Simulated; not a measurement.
# Equilibrium lattice constant a of ZrRh (Pm-3m, No. 221; start mp-2808) at several levels of theory

No measured value is used here.

```
level (code)     value (Å)
---------------  ---------
LDA           [?]
PBE         3.295
PBEsol      3.255
```

Q: What belongs in the gaps?

A: 
- LDA, value (Å): 3.229

LDA, PBE, PBEsol: the relaxation could not lower the start's symmetry, so the cell can be a saddle point above a distorted one. The program's density-functional and Hartree–Fock values are scalar-relativistic unless marked +SOC, with PAW data made under PBE.

A start named mp-… is a Materials Project structure, which can be a computed phase never made.
